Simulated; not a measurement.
LiOsO3 under a change: P = 1.5 GPa

The parent structure is LiOsO$_{3}$ (space group R3c, No. 161; a = 5.030 Å, c = 13.219 Å (hexagonal axes)).

The change: a hydrostatic pressure of 1.5 GPa.

Method: PBEsol, no spin-orbit coupling. k-mesh 11×11×11 (Γ-centred); smearing 0.05 eV (Fermi–Dirac).

| quantity | base | changed | shift |
|---|---|---|---|
| density | 8.43 g/cm³ | 8.51 g/cm³ | +0.07 g/cm³ |
| lattice parameter a | 5.030 Å | 5.013 Å | -0.016 Å |
| c/a ratio | 2.628 | 2.631 | +0.003 |
| shortest interatomic distance | 1.926 Å | 1.915 Å | -0.010 Å |
| enthalpy H = E + PV relative to the base's energy | – | +0.09 eV/atom | – |
| band gap | zero | zero | – |

Relaxations keep the symmetry of their start, so a distortion to a lower symmetry or another phase is not found. Starting moments died away in a run here; a magnetic solution may still exist. No Hubbard U is applied, and the spin state is the run's own (LiOsO3 without spin polarisation). The real material is a polar metal, in line with the zero gap here.
